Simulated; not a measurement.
System: rock-salt ZrN. Method: r²SCAN (PAW).

A relaxed, unreconstructed slab of the (110) face has 16 atoms, two equal faces of 14.872 Å² each and an energy of -36664.5000 eV. A bulk cell of 4 atoms with the same orientation and in-plane k mesh has -9167.4419 eV. Energies are extrapolated to zero smearing.

Settings: plane-wave cutoff 500 eV, 10×14×1 k mesh (along the axes of the cell as run), Fermi–Dirac smearing 0.05 eV, scalar-relativistic PAW data made under PBE.

Worked out: γ = (E_slab − N E_bulk per atom)/2A = [-36664.5000 − 16 × (-9167.4419/4)]/(2 × 14.872) = 0.1771 eV/Å². With 16.022 J/m² per eV/Å² this is 2.84 J/m², or 2.63 eV per surface cell and face.

The program is a code for electronic structure.
